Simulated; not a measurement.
Defect migration in tetragonal SrTiO3: interstitial H, charge state +1. Method: PBE, PAW (plane waves to 420 eV).

Settings: 80 host sites, the relaxed PBE lattice, one k-point at (0.250, 0.250, 0.250), smearing 0.01 eV, spin-restricted, no image-charge correction. Static, classical nuclei. The charge state is imposed; whether it is stable for some Fermi level was not computed. Sites that were not tried may lie lower.

Barriers: single points on a 2×2×2 k-point mesh shifted by half a step at the bands' geometries.

Relaxed starting cell (atoms counted from 1):

```
CELL_PARAMETERS angstrom
     11.11060     0.00000     0.00000
      0.00000    11.11060     0.00000
      0.00000     0.00000     7.89363
ATOMIC_POSITIONS crystal
  Sr 0.24971 0.99808 0.25550
  Sr 0.24583 0.49889 0.25365
  Sr 0.74787 0.00185 0.25366
  Sr 0.75843 0.48910 0.24666
  Sr 0.99846 0.24895 0.25597
  Sr 0.00286 0.74669 0.25290
  Sr 0.50000 0.24471 0.25310
  Sr 0.48928 0.75800 0.24549
  Ti 0.99692 0.99631 0.01150
  Ti 0.99919 0.49771 0.00639
  Ti 0.49844 0.99869 0.00621
  Ti 0.49941 0.49868 0.01391
  Ti 0.24609 0.24560 0.00909
  Ti 0.24782 0.74765 0.00570
  Ti 0.74849 0.24717 0.00596
  Ti 0.74472 0.74410 0.01202
  O  0.23601 0.23740 0.24474
  O  0.24376 0.74441 0.24508
  O  0.74443 0.24360 0.24506
  O  0.72885 0.73046 0.24766
  O  0.01553 0.01539 0.24465
  O  0.00883 0.50701 0.24501
  O  0.50862 0.00735 0.24504
  O  0.52222 0.52236 0.24794
  O  0.12774 0.37705 0.99265
  O  0.12533 0.87575 0.99371
  O  0.62785 0.37744 0.99587
  O  0.62551 0.87544 0.99425
  O  0.12810 0.12648 0.96903
  O  0.12754 0.62588 0.98279
  O  0.62744 0.12593 0.98275
  O  0.62799 0.62648 0.96160
  O  0.37850 0.37985 0.02875
  O  0.37461 0.87886 0.01088
  O  0.87760 0.37579 0.01076
  O  0.87521 0.87670 0.02786
  O  0.37869 0.12908 0.99562
  O  0.37904 0.62931 0.99558
  O  0.87742 0.12676 0.99393
  O  0.87709 0.62706 0.99767
  Sr 0.99762 0.24999 0.75702
  Sr 0.00243 0.74771 0.75941
  Sr 0.50025 0.24657 0.75893
  Sr 0.49739 0.75023 0.75330
  Sr 0.25036 0.99722 0.75638
  Sr 0.24729 0.49943 0.75857
  Sr 0.74843 0.00147 0.75908
  Sr 0.75036 0.49721 0.75240
  Ti 0.24843 0.24740 0.51052
  Ti 0.24857 0.74664 0.50754
  Ti 0.74759 0.24761 0.50775
  Ti 0.76231 0.76094 0.51045
  Ti 0.00252 0.00148 0.51028
  Ti 0.99800 0.49760 0.50736
  Ti 0.49870 0.99695 0.50722
  Ti 0.49010 0.48888 0.50980
  O  0.98643 0.98639 0.74372
  O  0.99286 0.49478 0.74588
  O  0.49330 0.99420 0.74586
  O  0.48618 0.48585 0.74319
  O  0.26642 0.26488 0.74388
  O  0.25861 0.75794 0.74564
  O  0.75806 0.25843 0.74565
  O  0.76750 0.76572 0.74285
  O  0.37417 0.12496 0.49351
  O  0.37427 0.62335 0.49369
  O  0.87496 0.12445 0.49484
  O  0.87536 0.62644 0.49238
  O  0.37630 0.37313 0.46428
  O  0.37836 0.87471 0.48295
  O  0.87772 0.37524 0.48294
  O  0.87876 0.87558 0.46285
  O  0.12411 0.12764 0.52517
  O  0.12470 0.62815 0.51165
  O  0.62450 0.12818 0.51173
  O  0.62464 0.62793 0.52720
  O  0.12823 0.37780 0.49633
  O  0.12769 0.87856 0.49530
  O  0.62665 0.37768 0.49366
  O  0.62979 0.87899 0.49581
  H  0.62479 0.62592 0.40314
```
Cell charge +1.

End state 1 differs by these moves (Å; atoms that move under 0.15 Å are left out):

```
atom  element     Δx     Δy     Δz
----  -------  -----  -----  -----
4          Sr  -0.11   0.12   0.04
20          O   0.13   0.14  -0.01
21          O  -0.13  -0.14   0.01
23          O  -0.11  -0.12   0.01
24          O  -0.23  -0.24  -0.02
29          O  -0.14   0.01   0.13
30          O  -0.14   0.02   0.08
31          O  -0.14   0.01   0.09
32          O  -0.15   0.00   0.19
33          O  -0.02  -0.17  -0.16
34          O   0.02  -0.15  -0.08
36          O   0.03  -0.13  -0.15
37          O  -0.15  -0.16   0.01
38          O  -0.16  -0.15   0.01
39          O  -0.14  -0.13   0.03
40          O  -0.15  -0.14   0.00
61          O  -0.15  -0.15   0.01
62          O  -0.10  -0.11   0.00
63          O  -0.11  -0.11   0.00
64          O  -0.13  -0.13   0.01
65          O   0.10   0.12   0.00
66          O   0.19   0.18   0.00
67          O   0.10   0.13  -0.01
69          O  -0.25   0.15   0.16
70          O  -0.26   0.13   0.08
71          O  -0.24   0.11   0.08
72          O  -0.23   0.15   0.17
73          O   0.11  -0.20  -0.13
74          O   0.12  -0.22  -0.08
75          O   0.10  -0.26  -0.08
76          O   0.12  -0.23  -0.15
77          O  -0.24  -0.21   0.02
78          O  -0.23  -0.21   0.02
79          O  -0.24  -0.21   0.03
80          O  -0.30  -0.32   0.02
81          H  -0.56   0.50   0.77
```

### Question
What is the computed forward and backward barriers to end state 1 (PBE, PAW)?

### Answer
forward 0.15 eV, backward 0.15 eV; at the saddle point atom 81 has neighbours O at 0.97 Å. The saddle point's order was not checked.
